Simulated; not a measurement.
We consider Co2Si (Pnma, No. 62), described by PBE0 (PAW).

Settings: plane-wave cutoff 500 eV, 6×8×4 k mesh (along the axes of the cell as run), Fermi–Dirac smearing 0.05 eV, ferromagnetic start (all Co moments parallel), scalar-relativistic PAW data made under PBE.

Cell (relaxed with r²SCAN):

```cif
data_Co8Si4
_chemical_formula_sum 'Co8 Si4'
_space_group_name_H-M_alt 'Pnma'
_space_group_IT_number 62
_space_group_name_Hall '-P 2ac 2n'
_cell_length_a 4.85210
_cell_length_b 3.70439
_cell_length_c 6.96643
_cell_angle_alpha 90.000
_cell_angle_beta 90.000
_cell_angle_gamma 90.000
loop_
_atom_site_label
_atom_site_type_symbol
_atom_site_symmetry_multiplicity
_atom_site_Wyckoff_symbol
_atom_site_fract_x
_atom_site_fract_y
_atom_site_fract_z
_atom_site_occupancy
Co1 Co 4 c 0.17265 0.25000 0.43665 1
Co2 Co 4 c 0.03535 0.25000 0.77896 1
Si1 Si 4 c 0.20102 0.25000 0.10389 1
```

Problem. Predict the magnetic moment (largest site, within a sphere).

Solution. 
- magnetic moment (largest site, within a sphere) = 1.41 μB

The run finds no gap.

Note: the ferromagnetic order was assumed, not searched for or taken from measurement; PBE0 tends to exaggerate the moments of itinerant metals such as this one; hybrids on metals are sensitive to the k mesh and can open a false gap; cell and atoms aren't relaxed at this level (largest force component 0.25 eV/Å, pressure 1.8 GPa).

Moments are spin moments.

Computed values are for the static lattice.
